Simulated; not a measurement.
Start of a relaxation of tetragonal BaTiO3 (1 0 1) on cubic SrTiO3 (1 1 0) (film strained to the substrate, started from cuts of the bulks and a machine-learned relaxation; slabs Sr5Ti5O13 and Ba4Ti4O12, which can lie off the formulas), prepared with a machine-learned potential:

```yaml
crystal:
  lattice:
    - [5.56747, 0.00000, 0.13868]
    - [0.00000, 3.93679, -0.04692]
    - [-1.20594, 0.34365, 26.33355]
  atoms:
    - { symbol: Sr, position: [0.32900, 0.99127, 0.06189] }
    - { symbol: Ti, position: [0.82604, 0.49089, 0.05933] }
    - { symbol: O, position: [0.83354, 0.99319, 0.04357] }
    - { symbol: Sr, position: [0.83019, 0.98983, 0.17010] }
    - { symbol: Ti, position: [0.32853, 0.49007, 0.16458] }
    - { symbol: O, position: [0.08222, 0.49079, 0.10576] }
    - { symbol: O, position: [0.57580, 0.49078, 0.10431] }
    - { symbol: O, position: [0.32993, 0.99017, 0.16167] }
    - { symbol: Sr, position: [0.33613, 0.98943, 0.27166] }
    - { symbol: Ti, position: [0.83611, 0.48939, 0.27172] }
    - { symbol: O, position: [0.58709, 0.48985, 0.21547] }
    - { symbol: O, position: [0.08329, 0.48980, 0.21648] }
    - { symbol: O, position: [0.83691, 0.98970, 0.26969] }
    - { symbol: Sr, position: [0.84698, 0.98627, 0.37805] }
    - { symbol: Ti, position: [0.34679, 0.48798, 0.37706] }
    - { symbol: O, position: [0.08699, 0.49009, 0.32425] }
    - { symbol: O, position: [0.58683, 0.49002, 0.32236] }
    - { symbol: O, position: [0.34694, 0.99060, 0.37592] }
    - { symbol: Sr, position: [0.35887, 0.98100, 0.47504] }
    - { symbol: Ti, position: [0.85828, 0.47352, 0.48511] }
    - { symbol: O, position: [0.60096, 0.49238, 0.43037] }
    - { symbol: O, position: [0.11136, 0.49169, 0.43189] }
    - { symbol: O, position: [0.85751, 0.99603, 0.47917] }
    - { symbol: Ba, position: [0.36540, 0.00737, 0.60161] }
    - { symbol: Ti, position: [0.86584, 0.51064, 0.59492] }
    - { symbol: O, position: [0.62146, 0.49900, 0.54233] }
    - { symbol: O, position: [0.10176, 0.50088, 0.54322] }
    - { symbol: O, position: [0.86472, 0.99927, 0.60481] }
    - { symbol: Ba, position: [0.87775, 0.00358, 0.71037] }
    - { symbol: Ti, position: [0.37933, 0.50384, 0.70812] }
    - { symbol: O, position: [0.12842, 0.50213, 0.65876] }
    - { symbol: O, position: [0.61494, 0.50229, 0.65867] }
    - { symbol: O, position: [0.37598, 0.00256, 0.71593] }
    - { symbol: Ba, position: [0.38427, 0.00290, 0.82213] }
    - { symbol: Ti, position: [0.88621, 0.50278, 0.82153] }
    - { symbol: O, position: [0.63181, 0.50308, 0.77204] }
    - { symbol: O, position: [0.12346, 0.50307, 0.77299] }
    - { symbol: O, position: [0.87982, 0.00274, 0.83014] }
    - { symbol: Ba, position: [0.87451, 0.00104, 0.93708] }
    - { symbol: Ti, position: [0.37472, 0.50098, 0.93442] }
    - { symbol: O, position: [0.12895, 0.50208, 0.88690] }
    - { symbol: O, position: [0.61803, 0.50180, 0.88934] }
    - { symbol: O, position: [0.37065, 0.00064, 0.95475] }
```

These are PBE (plane waves to 420 eV, PAW) values and carry that method's errors. Spin–orbit coupling is left out; the runs are not spin-polarised. Its k-point mesh 4×6×1, Fermi–Dirac width 0.05 eV.

Held fixed: cell quantities a, b, gamma; free forces relaxed under 0.04 eV/Å.

Q: What does it relax into, and how much energy is released?

A: The energy falls by 0.296 eV, and the end has space group P1.

```yaml
crystal:
  lattice:
    - [5.56582, 0.00064, 0.19389]
    - [-0.00009, 3.93683, -0.04384]
    - [-0.93435, 0.35949, 25.93047]
  atoms:
    - { symbol: Sr, position: [0.35328, 0.99550, 0.05621] }
    - { symbol: Ti, position: [0.85260, 0.49539, 0.05836] }
    - { symbol: O, position: [0.85253, 0.99567, 0.04500] }
    - { symbol: Sr, position: [0.85249, 0.99333, 0.16770] }
    - { symbol: Ti, position: [0.35256, 0.49354, 0.16342] }
    - { symbol: O, position: [0.11127, 0.49464, 0.10163] }
    - { symbol: O, position: [0.59443, 0.49468, 0.10174] }
    - { symbol: O, position: [0.35258, 0.99361, 0.15904] }
    - { symbol: Sr, position: [0.35321, 0.99160, 0.27122] }
    - { symbol: Ti, position: [0.85321, 0.49137, 0.27077] }
    - { symbol: O, position: [0.60441, 0.49262, 0.21303] }
    - { symbol: O, position: [0.10057, 0.49264, 0.21291] }
    - { symbol: O, position: [0.85296, 0.99159, 0.26830] }
    - { symbol: Sr, position: [0.85357, 0.98617, 0.37801] }
    - { symbol: Ti, position: [0.35369, 0.48888, 0.37624] }
    - { symbol: O, position: [0.10433, 0.49083, 0.32250] }
    - { symbol: O, position: [0.60296, 0.49082, 0.32262] }
    - { symbol: O, position: [0.35365, 0.99040, 0.37655] }
    - { symbol: Sr, position: [0.35353, 0.97785, 0.47557] }
    - { symbol: Ti, position: [0.85431, 0.47151, 0.48544] }
    - { symbol: O, position: [0.59908, 0.49221, 0.43228] }
    - { symbol: O, position: [0.10829, 0.49226, 0.43206] }
    - { symbol: O, position: [0.85449, 0.99633, 0.48026] }
    - { symbol: Ba, position: [0.35824, 0.00774, 0.60487] }
    - { symbol: Ti, position: [0.85830, 0.51266, 0.59756] }
    - { symbol: O, position: [0.61869, 0.49956, 0.54473] }
    - { symbol: O, position: [0.09471, 0.49967, 0.54433] }
    - { symbol: O, position: [0.85803, 0.99901, 0.60698] }
    - { symbol: Ba, position: [0.85836, 0.00187, 0.71242] }
    - { symbol: Ti, position: [0.35851, 0.50174, 0.71098] }
    - { symbol: O, position: [0.11473, 0.50156, 0.65984] }
    - { symbol: O, position: [0.60162, 0.50158, 0.65999] }
    - { symbol: O, position: [0.35828, 0.00106, 0.71652] }
    - { symbol: Ba, position: [0.35846, 0.99940, 0.82360] }
    - { symbol: Ti, position: [0.85856, 0.49947, 0.82275] }
    - { symbol: O, position: [0.61035, 0.50034, 0.77375] }
    - { symbol: O, position: [0.10611, 0.50033, 0.77377] }
    - { symbol: O, position: [0.85828, 0.99930, 0.83051] }
    - { symbol: Ba, position: [0.85767, 0.99736, 0.93790] }
    - { symbol: Ti, position: [0.35796, 0.49749, 0.93454] }
    - { symbol: O, position: [0.10778, 0.49833, 0.88896] }
    - { symbol: O, position: [0.60802, 0.49828, 0.88902] }
    - { symbol: O, position: [0.35766, 0.99722, 0.95163] }
```
